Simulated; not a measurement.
SiC (zinc blende, 3C), cut as disc in (001) centred on a bond, 48 Si and C atoms with the surface ended by 50 H atoms, 0.99 nm across, dimers on {100} faces; geometry relaxed with PBE. The relaxation kept the symmetry of its start, so a lower minimum of less symmetry isn't excluded. With PBE run with an electronic-structure code the gap on the k-mesh of the run is 3.17 eV. k-points: zone centre alone; occupations: Fermi-Dirac, 0.020 eV; spin polarisation not allowed. No spin-orbit coupling.

Problem. What gap does HSE06 give on the same geometry and mesh?

Solution. 4.20 eV, wider by 1.02 eV.
